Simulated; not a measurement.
Consider WSi2 (space group I4/mmm, No. 139; a = 3.212 Å, c = 7.807 Å; relaxed with 0.1 eV smearing). Axes: x, y, z lie along a, b, c of the conventional cell.

All numbers come from r2SCAN (plane waves to 500 eV, PAW, spin-orbit coupling left out), earlier PAW set.

Before the change:

| Property | Value |
|---|---|
| Shortest interatomic distance | 2.579 Å |

It is then changed as follows: compressive biaxial strain of 4.47 % in the plane normal to [001], as in epitaxy on a mismatched substrate; the out-of-plane cell vector and the atoms relax.

### Question
Predict the new out-of-plane strain, in-plane stress and shortest interatomic distance.

### Answer
The out-of-plane strain amounts to +1.95 %; the mean in-plane stress (compression positive) comes out as +28.0 GPa; the shortest interatomic distance drops by 0.036 Å (2.579 Å → 2.543 Å). It belongs to another pair than before: Si–Si along c without strain, W–Si under strain. The Si–Si contact along c itself lengthens.

No phonon test of stability was made. The final runs are not spin-polarised.

The program is an electronic-structure code.
